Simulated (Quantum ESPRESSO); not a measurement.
A self-consistent single point of KNbO3 (P4mm, 5 atoms in the cell) with Quantum ESPRESSO.

Method of the run: vdW-DF-cx, GBRV 1.5 ultrasoft (PBE) pseudopotentials (plane waves; Quantum ESPRESSO 7.5).

```
CELL_PARAMETERS angstrom
      3.99600     0.00000     0.00000
      0.00000     3.99600     0.00000
      0.00000     0.00000     4.06300
ATOMIC_POSITIONS crystal
  Nb 0.50000 0.50000 0.50000
  O  0.50000 0.50000 0.04400
  K  0.00000 0.00000 0.01800
  O  0.50000 0.00000 0.54000
  O  0.00000 0.50000 0.54000
```

Reference input (self-consistent single point, DFT, PBE, plane waves, GBRV 1.5 ultrasoft (PBE) pseudopotentials): ecutwfc = 40 Ry; ecutrho = 320 Ry; occupations = smearing; smearing = fermi-dirac; degauss = 0.0073499 Ry; potentials = {Nb: nb_pbe_v1.uspp.F.UPF, O: o_pbe_v1.2.uspp.F.UPF, K: k_pbe_v1.4.uspp.F.UPF}; K_POINTS = automatic 8 8 8 0 0 0; conv_thr = 1e-11 Ry; mixing_beta = 0.4. This run's input differs from it in these lines:

```diff
@@ -19,2 +19,3 @@
     degauss = 0.0073499
+    input_dft = 'vdw-df-cx'
 /
```

Log, with long lists cut:

```
     Self-consistent Calculation

     iteration #  1     ecut=    40.00 Ry     beta= 0.40

     total energy              =    -271.50192390 Ry
     estimated scf accuracy    <       2.33742322 Ry

     iteration #  2     ecut=    40.00 Ry     beta= 0.40

     total energy              =    -272.11417467 Ry
     estimated scf accuracy    <       0.45818699 Ry

     iteration #  3     ecut=    40.00 Ry     beta= 0.40

     total energy              =    -272.19473821 Ry
     estimated scf accuracy    <       0.02705548 Ry

   [... 10 blocks of this kind left out ...]

     iteration # 14     ecut=    40.00 Ry     beta= 0.40

     total energy              =    -272.20540673 Ry
     estimated scf accuracy    <          5.1E-10 Ry

     iteration # 15     ecut=    40.00 Ry     beta= 0.40
     End of self-consistent calculation

     the Fermi energy is     9.1566 ev

!    total energy              =    -272.20540673 Ry
     estimated scf accuracy    <          4.0E-12 Ry
     smearing contrib. (-TS)   =      -0.00000244 Ry
     internal energy E=F+TS    =    -272.20540429 Ry

     convergence has been achieved in  15 iterations

     Forces acting on atoms (cartesian axes, Ry/au):

     atom    1 type  1   force =     0.00000000    0.00000000    0.00970578
     atom    2 type  2   force =     0.00000000    0.00000000   -0.00809319
     atom    3 type  3   force =     0.00000000    0.00000000   -0.00072887
     atom    4 type  2   force =     0.00000000    0.00000000   -0.00044186
     atom    5 type  2   force =     0.00000000    0.00000000   -0.00044186

     Total force =     0.012674     Total SCF correction =     0.000005

          total   stress  (Ry/bohr**3)                   (kbar)     P=      -12.43
  -0.00014825   0.00000000   0.00000000          -21.81        0.00        0.00
   0.00000000  -0.00014825   0.00000000            0.00      -21.81        0.00
   0.00000000   0.00000000   0.00004309            0.00        0.00        6.34

   JOB DONE.
```

The run converged in 15 iterations. Against the reference run the pressure goes from 2.82 to -1.24 GPa, the largest force goes from 0.192 to 0.250 eV/Å and the gap on the mesh goes from 1.591 to 1.566 eV.

The starting cell comes from a database of published, mostly measured structures (it also holds non-ambient and calculated ones), without a prior relaxation at this level.

Cost on one core of a shared machine: roughly 2 min.
